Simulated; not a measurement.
```xyz
30
Lattice="3.8935 0.0000 0.0000 -1.9468 3.3719 0.0000 0.0000 0.0000 49.8733" Properties=species:S:1:pos:R:3 pbc="T T T"
Ga     0.0000     0.0000    -0.0310
P      0.0000     0.0000     2.3514
Ga     0.0000     2.2479     3.1448
P      0.0000     2.2479     5.5329
Ga     1.9468     1.1240     6.3258
P      1.9468     1.1240     8.7133
Ga     0.0000     0.0000     9.5062
P      0.0000     0.0000    11.8951
Ga     0.0000     2.2479    12.6857
As     0.0000     2.2479    15.1653
Ga     1.9468     1.1240    16.0661
As     1.9468     1.1240    18.5410
Ga     0.0000     0.0000    19.4432
As     0.0000     0.0000    21.9187
Ga     0.0000     2.2479    22.8212
As     0.0000     2.2479    25.2966
Ga     1.9468     1.1240    26.1990
As     1.9468     1.1240    28.6745
Ga     0.0000     0.0000    29.5768
As     0.0000     0.0000    32.0523
Ga     0.0000     2.2479    32.9546
As     0.0000     2.2479    35.4302
Ga     1.9468     1.1240    36.3326
As     1.9468     1.1240    38.8081
Ga     0.0000     0.0000    39.7106
As     0.0000     0.0000    42.1861
Ga     0.0000     2.2479    43.0884
As     0.0000     2.2479    45.5635
Ga     1.9468     1.1240    46.4652
As     1.9468     1.1240    48.9386
```

Values marked by level come from PBE (plane waves to 420 eV, PAW); HSE06 (plane waves to 420 eV, PAW). Geometries and values that name no level are of the first. No spin–orbit coupling; PBE gaps are too small against experiment. Its k-point mesh 9×9×1, Fermi–Dirac width 0.01 eV. HSE06 ran on meshes of its own (6×6×2); its edges and gaps are taken over the mesh and over extra points off it, mostly where PBE has its edges.

### Question
This cell holds two materials in layers. Name them, and give its gap and band alignment.

### Answer
A (111) superlattice of 4 double layers of GaP and 11 of GaAs (both in the zinc blende type), in-plane lattice that of GaP; the cell holds Ga15P4As11. Offsets are the edge of GaAs less that of GaP.
The strain of bulk GaAs held on this lattice, in plane and along the normal is -4.16 %, then +1.83 %. The PBE gap of the superlattice over the mesh and listed points off it comes out as 0.48 eV and the valence offset, GaAs less GaP (PBE) comes out as +0.67 eV. The conduction offset, GaAs less GaP (PBE) comes out as -0.57 eV, the alignment (PBE) comes out as type I (straddling) and the valence offset, GaAs less GaP (HSE06 edges on the PBE line-up) is +0.70 eV. The conduction offset, GaAs less GaP (HSE06 edges on the PBE line-up) comes out as -0.45 eV and the alignment (HSE06 edges on the PBE line-up) is type I (straddling).
